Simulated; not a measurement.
MoPt₂ (Immm, No. 71) was calculated with PBEsol (plane waves, PAW).

Numerical settings: plane-wave cutoff 520 eV, 24×24×24 k mesh, Fermi–Dirac smearing 0.05 eV, no spin polarisation, scalar-relativistic PAW data made under PBE.

Equation-of-state points:

```
V (Å³/atom)  E − E_lowest (meV/atom)  P (GPa)
-----------  -----------------------  -------
14.272                         24.54    13.77
14.570                          5.89     6.48
14.867                          0.00     0.00
15.164                          5.43    -5.74
15.462                         20.90   -10.83
```

Question: Estimate the bulk modulus from the pressures at 14.570 and 15.164 Å³/atom, and compare it with a fit to all energies.

Answer: B = −V dP/dV. Between V = 14.570 and 15.164 Å³/atom, dP/dV = (-5.74 − (6.48))/(15.164 − 14.570) = -20.6 GPa per Å³/atom; at the midpoint 14.867 Å³/atom this gives B ≈ 306 GPa. The third-order Birch–Murnaghan fit gives V0 = 14.867 Å³/atom, B0 = 305 GPa, B′ = 5.0, which lies within 1 % of that estimate.

Shape and atoms are relaxed at each volume.

Note: the relaxation could not lower the start's symmetry, so the cell can be a saddle point above a distorted one.

Spin–orbit coupling is not included.

The computed numbers hold no vibrational or temperature effects.

The result took very roughly 90 core-minutes.
